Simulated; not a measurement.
Functionals compared on the (11-22) surface of hexagonal (lonsdaleite) Si in its 1x1 cell, outermost plane spacing 0.41 Å in the ideal cut (one of several cuts of this face), in the program (plane waves, PAW). The structure was relaxed with PBE; the other rows are single points on it, each with its references at the same level. Cutoff 420 eV (500 eV for r2SCAN).

Set-up: 32 atoms, 11.9 Å thick at the start; mesh 4x4x1; 0.025 eV smearing; dipole correction on; all atoms relaxed; symmetry of the start imposed; no spin (no spin-polarised run to compare, though such a face may carry moments), no spin-orbit, no U. The slab shows no gap over 0.04 eV on its mesh. These notes are the PBE run's.

| functional | surface energy (J/m²) | work function of the top face (eV) | rough cost of the single point |
|---|---|---|---|
| PBE | 1.69 | 4.72 | – |
| LDA | 1.88 | 4.89 | around 80 core-seconds (rough) |
| PBEsol | 1.80 | 4.76 | about 80 core-seconds (a rough figure) |
| RPBE | 1.59 | 4.65 | around 80 core-seconds (rough) |
| r2SCAN | 1.94 | 4.80 | very roughly 2.8 core-minutes |

The program is an electronic-structure code.
